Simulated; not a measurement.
Start from AlP in the zinc blende structure (space group F-43m, No. 216).

```xyz
2
Lattice="0.0000 2.7537 2.7537 2.7537 0.0000 2.7537 2.7537 2.7537 0.0000" Properties=species:S:1:pos:R:3 pbc="T T T"
P      1.3768     1.3768     1.3768
Al     0.0000     0.0000     0.0000
```

Cartesian axes are those of the cell as printed.

Level of theory: PBE, PAW, 420 eV (no spin-orbit coupling), earlier PAW set.

Base values:

| Item | Value |
|---|---|
| Valley order | X along ⟨100⟩ 1.63 eV; L along ⟨111⟩ 2.72 eV; Γ 3.09 eV |
| Pressure | 0.00 GPa |

It is then changed as follows: compressive biaxial strain of 2.70 % in the plane normal to [001], as in epitaxy on a mismatched substrate; the out-of-plane cell vector and the atoms relax.

Problem. Predict the new out-of-plane strain, valley order and pressure.

Solution. The out-of-plane strain comes out as +2.56 %; the valley order (the lowest conduction-band minima on the path, energy above the VBM, named in the base's zone) becomes X along [010] 1.39 eV; X along [001] 1.68 eV; L along [111] 2.65 eV (base: X along ⟨100⟩ 1.63 eV; L along ⟨111⟩ 2.72 eV; Γ 3.09 eV); the pressure (mean of the normal stresses, compression positive) goes from zero to 2.49 GPa.

The levels and masses belong to the bands next to the band gap. No phonon test of stability was made.
